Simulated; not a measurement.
Start from ZnCu₂SnSe₄ (space group I-4, No. 82).

```
ZnCu2SnSe4
1.0
   -2.82908     2.82908     5.65894
    2.82908    -2.82908     5.65894
    2.82908     2.82908    -5.65894
Cu Zn Sn Se
2 1 1 4
Direct
  0.00000   0.00000   0.00000
  0.75000   0.25000   0.50000
  0.25000   0.75000   0.50000
  0.50000   0.50000   0.00000
  0.64014   0.63009   0.53165
  0.09844   0.10849   0.46835
  0.36991   0.90156   0.01004
  0.89151   0.35986   0.98996
```

Level of theory: PBEsol, PAW, 420 eV (without spin-orbit coupling).

One change was made to it. Results:

```csv
quantity,base,after
"valley order (the lowest conduction-band minima on the path, energy above the VBM, named in the base's zone)","Γ 0.02 eV; X (0, 0, 1/2) 0.13 eV; M (1/2, 1/2, 1/2) 0.83 eV","Γ 0.01 eV; X (0, 0, 1/2) 0.23 eV; M (1/2, 1/2, 1/2) 0.87 eV"
volume per atom,22.65 Å³,20.78 Å³
```

### Question
Which of these changes matches the shifts?
A. pressure 3 GPa
B. pressure 7 GPa
C. pressure 15 GPa

### Answer
B, pressure 7 GPa. For comparison, the valley order in the other runs: pressure 15 GPa gives Γ 0.10 eV; X (0, 0, 1/2) 0.34 eV; M (1/2, 1/2, 1/2) 0.89 eV; pressure 3 GPa gives Γ 0.02 eV; X (0, 0, 1/2) 0.18 eV; M (1/2, 1/2, 1/2) 0.85 eV.

PBEsol all but closes the gap of this compound, which in experiment is a semiconductor with a clearly open gap. The Γ values up to 7 GPa therefore show neither the real gap nor how it shifts with pressure. Load acts through the strain it causes; cell and atoms are relaxed under it. Stability against distortions was not tested. Competing high-pressure phases were not computed. The final runs are not spin-polarised.
